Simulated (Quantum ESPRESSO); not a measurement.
Short convergence ladders for Ag (Fm-3m, 1 atom in the cell)

```xyz
1
Lattice="0.0000 2.0552 2.0552 2.0552 0.0000 2.0552 2.0552 2.0552 0.0000" Properties=species:S:1:pos:R:3 pbc="T T T"
Ag     0.0000     0.0000     0.0000
```

Base method: PBE, SSSP 1.1.2 efficiency (PBE) pseudopotentials (plane waves; Quantum ESPRESSO 7.5).

Base settings: ecutwfc = 60 Ry; occupations = smearing; smearing = fd; degauss = 0.0073499 Ry; potentials = {Ag: Ag_ONCV_PBE-1.0.oncvpsp.upf}; K_POINTS = automatic 14 14 14 0 0 0; conv_thr = 1e-10 Ry.

The count of work is k-points × plane waves × bands × iterations; it is no time. Core times come from one kind of shared machine, to one figure; runs under 30 s give none.

**The k-point mesh at a smearing width of 0.05 eV**

In this ladder: degauss = 0.0036749 Ry.

The second cell is the first with its lattice scaled by 0.98.

Only quantities that move along the ladder and can be compared are tabulated.

```csv
K_POINTS,free energy less the last step's (meV/atom),energy of the compressed cell less the first (meV/atom),pressure (GPa),count of work / last
automatic 5 5 5 0 0 0,-119.94,32.68,1.60,0.018
automatic 6 6 6 0 0 0,65.26,43.59,3.21,0.025
automatic 7 7 7 0 0 0,-50.12,36.04,2.09,0.032
automatic 9 9 9 0 0 0,-18.27,37.36,2.28,0.049
automatic 10 10 10 0 0 0,12.51,40.47,2.76,0.084
automatic 12 12 12 0 0 0,3.85,39.48,2.67,0.13
automatic 15 15 15 0 0 0,2.84,37.93,2.42,0.19
automatic 22 22 22 0 0 0,-2.60,38.60,2.49,0.59
automatic 27 27 27 0 0 0,0.00,38.66,2.51,1.0
```

Coarsest K_POINTS that holds the pressure within 0.5 GPa of the last step, with all finer ones: automatic 7 7 7 0 0 0, at 0.032 of the last step's count of work; the step before is off by 0.69 GPa.

Coarsest K_POINTS that holds the free energy within 5 meV/atom: not settled: the last two steps still differ by 2.6 meV/atom, over half the tolerance, so the ladder does not show it.

Coarsest K_POINTS that holds the energy of the compressed cell less the first within 0.5 meV/atom of the last step, with all finer ones: automatic 22 22 22 0 0 0; the step before is off by 0.73 meV/atom.

**The width of Gaussian smearing**

In this ladder: smearing = gauss; K_POINTS = automatic 23 23 23 0 0 0.

Narrow widths need finer meshes than wide ones, so the last steps can hold mesh noise. The core times show no trend with the width: their jumps by a factor of about 2 are no measure of its cost, as the machines were shared.

Only quantities that move along the ladder and can be compared are tabulated; pressure and forces are left out, as mesh noise rules them at narrow widths.

```csv
degauss,free energy less the last step's (meV/atom),energy extrapolated to zero width less the last step's (meV/atom),core time / last (rough)
0.073499 Ry,-68.11,-3.30,1
0.036749 Ry,-18.74,-2.04,2
0.02205 Ry,-7.45,-0.84,1
0.0147 Ry,-3.44,-0.25,0.9
0.0073499 Ry,-0.72,0.01,2
0.0036749 Ry,0.00,0.00,1
```

Widest degauss that holds the energy extrapolated to zero width within 1 meV/atom of the last step, with all finer ones: 0.02205 Ry; the step before is off by 2.0 meV/atom.

Widest degauss that holds the free energy within 5 meV/atom of the last step, with all finer ones: 0.0147 Ry; the step before is off by 7.4 meV/atom.

The extrapolation to zero width removes most of the smearing's effect on the energy.

**The mesh under tetrahedron occupations**

In this ladder: occupations = tetrahedra_opt; smearing = default; degauss = default.

Only quantities that move along the ladder and can be compared are tabulated.

```csv
K_POINTS,free energy less the last step's (meV/atom),pressure (GPa),count of work / last,core time / last (rough)
automatic 6 6 6 0 0 0,63.23,2.55,0.018,–
automatic 7 7 7 0 0 0,39.72,2.61,0.020,–
automatic 9 9 9 0 0 0,14.38,2.51,0.039,–
automatic 11 11 11 0 0 0,6.13,2.50,0.062,–
automatic 13 13 13 0 0 0,2.98,2.49,0.094,–
automatic 17 17 17 0 0 0,0.92,2.48,0.18,0.2
automatic 21 21 21 0 0 0,0.33,2.48,0.32,0.4
automatic 32 32 32 0 0 0,0.00,2.48,1.0,1
```

Coarsest K_POINTS that holds the free energy within 2 meV/atom of the last step, with all finer ones: automatic 17 17 17 0 0 0, at 0.18 of the last step's count of work and about 0.2 of the last step's time; the step before is off by 3.0 meV/atom.

Coarsest K_POINTS that holds the pressure within 0.1 GPa of the last step, with all finer ones: automatic 9 9 9 0 0 0, at 0.039 of the last step's count of work; the step before is off by 0.13 GPa.

On the base run: the starting cell has typed, rounded lattice constants, without a prior relaxation at this level. Its lattice was rescaled by up to half a per cent.

Left out of this page: 2 runs of the series outside the window shown, repeating another row's setting, or not comparable.
